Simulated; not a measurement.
Consider the following.

End structure of the (110) surface of germanium (in the relaxation 1 C–Ge bonds formed), C on one of 2 surface atoms, no caps (bottom of the slab: built like the top, H on every dangling bond, free):

```
CELL_PARAMETERS angstrom
      4.07294     0.00000     0.00000
      0.00000     5.76000     0.00000
      0.00000     0.00000    30.00000
ATOMIC_POSITIONS crystal
  Ge 0.00000 0.99595 0.31951
  Ge 0.50000 0.75410 0.31946
  Ge 0.50000 0.49971 0.38589
  Ge 0.00000 0.25047 0.38595
  Ge 0.00000 0.99996 0.45357
  Ge 0.50000 0.74937 0.45358
  Ge 0.50000 0.50000 0.52136
  Ge 0.00000 0.25000 0.52136
  Ge 0.00000 0.99920 0.58966
  Ge 0.50000 0.74621 0.58972
  Ge 0.50000 0.50329 0.65852
  Ge 0.00000 0.25015 0.65964
  C  0.00000 0.95803 0.69316
  Ge 0.50000 0.84456 0.71141
  H  0.00000 0.15077 0.27694
  H  0.50000 0.59999 0.27680
```

Model: 16-atom slab, 13.5 Å thick at the start with caps and adatoms (thin: gaps and levels are the slab's own), 7x5x1 mesh, Fermi-Dirac 0.025 eV, dipole correction, 2 atoms held, the rest relaxed; symmetry of the start imposed; no spin (no spin-polarised run to compare, though such a face may carry moments), no spin-orbit, no U. The slab shows no gap on its mesh. In PBE it lies 0.17 eV a 1x1 cell over the lowest computed structure of the same composition (C on one of 2 atoms under the surface, no caps).

Estimate the work function of the top face that the program with PBE returns for this input.

4.60 eV
